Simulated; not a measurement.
Zinc-blende ZnO (metastable phase) was calculated with r²SCAN0 (plane waves, PAW).

Numerical settings: plane-wave cutoff 520 eV, 8×8×8 k mesh, Fermi–Dirac smearing 0.01 eV, scalar-relativistic PAW data made under PBE.

On both sides of the equilibrium volume: at 11.330 Å³/atom the pressure is 4.52 GPa and the direct gap at Γ 3.502 eV; at 11.821 Å³/atom they are -2.38 GPa and 3.402 eV. The fitted bulk modulus is 159 GPa.

Task: Work out the volume deformation potential of this gap and its pressure coefficient, in two ways.

Result: a_V = dE_g/d ln V = (3.402 − 3.502)/ln(11.821/11.330) = -2.36 eV. Since dP = −B d ln V, dE_g/dP = −a_V/B = 15 meV/GPa. Straight from the pressures: (3.502 − 3.402)/(4.52 − (-2.38)) = 14 meV/GPa. At this level and over this range the gap at Γ widens under pressure.

Note: the relaxation could not lower the start's symmetry, so the cell can be a saddle point above a distorted one.
